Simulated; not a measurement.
Start from KNbO$_{3}$ in the cubic perovskite structure (space group Pm-3m, No. 221; a = 3.996 Å). Axes: x, y, z lie along the cube axes.

Perturbation: biaxial strain −0.99 %, plane normal [001], relaxed out of plane (Cartesian); in-plane vectors clamped, the third vector and the atoms free.

All numbers come from r2SCAN (PAW; 500 eV plane waves; no spin-orbit coupling), earlier PAW set.

### Question
Give the band edges at the high-symmetry points of the new zone, measured from its valence-band maximum.

### Answer
| point | valence edge (eV) | conduction edge (eV) |
|---|---|---|
| Γ | -0.68 | 1.98 |
| X | -0.87 | 2.10 |
| M | -0.06 | 4.76 |
| Z | -0.91 | 2.10 |
| R | -0.04 | 4.59 |
| A | 0.00 | 5.89 |

The gap is 1.98 eV, indirect, A → Γ.

Stability against distortions was not tested. Many cubic perovskites are stable only at high temperature; tilts and polar distortions were not tested. This is not the structure that KNbO3 has at room temperature and ambient pressure. k-point labels follow each cell's own Brillouin zone.
